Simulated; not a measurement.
Consider WS2 (space group P6_3/mmc, No. 194; a = 3.154 Å, c = 12.141 Å; layered, stacked along the Cartesian z axis). Axes: x lies along a and z along c of the hexagonal cell.

Calculations: Kohn–Sham DFT with the PBE-D3(BJ) functional, run with PAW and 420 eV plane waves, no spin-orbit coupling.

Strains are applied to the cell and any free atomic positions relax.

One change was made to it. Results:

```csv
quantity,base,after
band gap,0.88 eV,0.89 eV
smallest direct gap,1.83 eV,1.87 eV
"pressure (mean of the normal stresses, compression positive)",0.00 GPa,0.63 GPa
```

### Question
What was done to the base?
(A) uniaxial strain ε_xx = −1.20 %
(B) uniaxial strain ε_xx = −0.60 %
(C) uniaxial strain ε_xx = −2.40 %

### Answer
B, uniaxial strain ε_xx = −0.60 %. For comparison, the smallest direct gap in the other runs: uniaxial strain ε_xx = −1.20 % gives 1.91 eV; uniaxial strain ε_xx = −2.40 % gives 2.00 eV.

With W present, leaving out spin-orbit coupling can change the band edges. Stability against distortions was not tested.
